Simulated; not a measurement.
Start of a relaxation of Rh-slab on ZrB2(0001), Zr-ended-slab (a run towards one local minimum of the spacing) (layers strained to one cell):

```yaml
crystal:
  lattice:
    - [5.43177, 0.00000, 0.00000]
    - [-2.71589, 4.70405, 0.00000]
    - [0.00000, 0.00000, 34.45700]
  atoms:
    - { symbol: Zr, position: [0.00000, 0.00000, 0.26120] }
    - { symbol: Zr, position: [0.33333, 0.66667, 0.26120] }
    - { symbol: Zr, position: [0.66667, 0.33333, 0.26120] }
    - { symbol: Zr, position: [0.00000, 0.00000, 0.36335] }
    - { symbol: Zr, position: [0.33333, 0.66667, 0.36335] }
    - { symbol: Zr, position: [0.66667, 0.33333, 0.36335] }
    - { symbol: Zr, position: [0.00000, 0.00000, 0.46551] }
    - { symbol: Zr, position: [0.33333, 0.66667, 0.46551] }
    - { symbol: Zr, position: [0.66667, 0.33333, 0.46551] }
    - { symbol: B, position: [0.33333, 0.33333, 0.31227] }
    - { symbol: B, position: [0.66667, 0.00000, 0.31227] }
    - { symbol: B, position: [0.00000, 0.66667, 0.31227] }
    - { symbol: B, position: [0.33333, 0.00000, 0.31227] }
    - { symbol: B, position: [0.66667, 0.66667, 0.31227] }
    - { symbol: B, position: [0.00000, 0.33333, 0.31227] }
    - { symbol: B, position: [0.33333, 0.33333, 0.41443] }
    - { symbol: B, position: [0.66667, 0.00000, 0.41443] }
    - { symbol: B, position: [0.00000, 0.66667, 0.41443] }
    - { symbol: B, position: [0.33333, 0.00000, 0.41443] }
    - { symbol: B, position: [0.66667, 0.66667, 0.41443] }
    - { symbol: B, position: [0.00000, 0.33333, 0.41443] }
    - { symbol: Rh, position: [0.33333, 0.16667, 0.54831] }
    - { symbol: Rh, position: [0.33333, 0.66667, 0.54831] }
    - { symbol: Rh, position: [0.83333, 0.16667, 0.54831] }
    - { symbol: Rh, position: [0.83333, 0.66667, 0.54831] }
    - { symbol: Rh, position: [0.50000, 0.50000, 0.61181] }
    - { symbol: Rh, position: [0.50000, 0.00000, 0.61181] }
    - { symbol: Rh, position: [0.00000, 0.50000, 0.61181] }
    - { symbol: Rh, position: [0.00000, 0.00000, 0.61181] }
    - { symbol: Rh, position: [0.66667, 0.33333, 0.67531] }
    - { symbol: Rh, position: [0.66667, 0.83333, 0.67531] }
    - { symbol: Rh, position: [0.16667, 0.33333, 0.67531] }
    - { symbol: Rh, position: [0.16667, 0.83333, 0.67531] }
    - { symbol: Rh, position: [0.33333, 0.16667, 0.73882] }
    - { symbol: Rh, position: [0.33333, 0.66667, 0.73882] }
    - { symbol: Rh, position: [0.83333, 0.16667, 0.73882] }
    - { symbol: Rh, position: [0.83333, 0.66667, 0.73882] }
```

Computed with PBE+D3(BJ) (plane waves to 420 eV, PAW). Spin–orbit coupling is left out. Its k-point mesh 7×7×1, Fermi–Dirac width 0.05 eV. A dipole correction is on.

Held fixed: the whole cell; x and y of atoms 30, 31, 32, 33, 34, 35, 36, 37 are held; free forces relaxed under 0.02 eV/Å.

Question: What does it relax into, and how much energy is released?

Answer: The energy falls by 1.994 eV, and the end has space group P3m1, which the start had and the run cannot lower; the largest move of an atom within the cell is 0.370 Å (Rh22).

```yaml
crystal:
  lattice:
    - [5.43177, 0.00000, 0.00000]
    - [-2.71589, 4.70405, 0.00000]
    - [0.00000, 0.00000, 34.45700]
  atoms:
    - { symbol: Zr, position: [0.00000, 0.00000, 0.26938] }
    - { symbol: Zr, position: [0.33333, 0.66667, 0.26939] }
    - { symbol: Zr, position: [0.66667, 0.33333, 0.26942] }
    - { symbol: Zr, position: [0.00000, 0.00000, 0.36983] }
    - { symbol: Zr, position: [0.33333, 0.66667, 0.36975] }
    - { symbol: Zr, position: [0.66667, 0.33333, 0.36983] }
    - { symbol: Zr, position: [0.00000, 0.00000, 0.47133] }
    - { symbol: Zr, position: [0.33333, 0.66667, 0.47190] }
    - { symbol: Zr, position: [0.66667, 0.33333, 0.47090] }
    - { symbol: B, position: [0.33335, 0.33338, 0.31858] }
    - { symbol: B, position: [0.66662, 0.99997, 0.31858] }
    - { symbol: B, position: [0.00003, 0.66665, 0.31858] }
    - { symbol: B, position: [0.33335, 0.99997, 0.31858] }
    - { symbol: B, position: [0.66662, 0.66665, 0.31858] }
    - { symbol: B, position: [0.00003, 0.33338, 0.31858] }
    - { symbol: B, position: [0.33316, 0.33369, 0.42116] }
    - { symbol: B, position: [0.66631, 0.99947, 0.42116] }
    - { symbol: B, position: [0.00053, 0.66684, 0.42116] }
    - { symbol: B, position: [0.33316, 0.99947, 0.42116] }
    - { symbol: B, position: [0.66631, 0.66684, 0.42116] }
    - { symbol: B, position: [0.00053, 0.33369, 0.42116] }
    - { symbol: Rh, position: [0.33659, 0.16829, 0.53758] }
    - { symbol: Rh, position: [0.33333, 0.66667, 0.54447] }
    - { symbol: Rh, position: [0.83171, 0.16829, 0.53758] }
    - { symbol: Rh, position: [0.83171, 0.66341, 0.53758] }
    - { symbol: Rh, position: [0.50119, 0.49881, 0.60445] }
    - { symbol: Rh, position: [0.50119, 0.00238, 0.60445] }
    - { symbol: Rh, position: [0.99762, 0.49881, 0.60445] }
    - { symbol: Rh, position: [0.00000, 0.00000, 0.60405] }
    - { symbol: Rh, position: [0.66667, 0.33333, 0.66698] }
    - { symbol: Rh, position: [0.66667, 0.83333, 0.66663] }
    - { symbol: Rh, position: [0.16667, 0.33333, 0.66663] }
    - { symbol: Rh, position: [0.16667, 0.83333, 0.66663] }
    - { symbol: Rh, position: [0.33333, 0.16667, 0.72899] }
    - { symbol: Rh, position: [0.33333, 0.66667, 0.72876] }
    - { symbol: Rh, position: [0.83333, 0.16667, 0.72899] }
    - { symbol: Rh, position: [0.83333, 0.66667, 0.72899] }
```
